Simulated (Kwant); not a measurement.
Device: π system c1ccncc1 between two chain leads. The π system is taken as planar. Atoms are numbered from 0 in the order of the SMILES. Site energies (eV, carbon 0): [0.0, 0.0, 0.0, -1.35, 0.0, 0.0]. Bonds (i, j, β in eV): (0,1,-2.7) (1,2,-2.7) (2,3,-2.7) (3,4,-2.7) (4,5,-2.7) (5,0,-2.7). Leads: chains of hopping −4.1 eV, joined by −1.4 eV to atoms 0 and 2.

Site energies and bond integrals are typed Hückel values.

Computed with Kwant: Hückel tight-binding model, one pz orbital an atom, one spin, coherent transport at 0 K. Conductance is in e²/h.

Sweep values stay those of the base run.

Base results: transmission at E = 0 0.0020; mean G (e²/h) over the sweep 0.081.

Task: What follows from this one change: contacts moved from atoms [0, 2] to [1, 4]?

Result: transmission at E = 0 0.0020 → 0.031; mean G over the sweep 0.081 → 0.22 e²/h.

Task: What follows from this one change: contacts moved from atoms [0, 2] to [1, 5]?

Result: transmission at E = 0 0.0020 → < 1e-12; mean G over the sweep 0.081 → 0.18 e²/h.
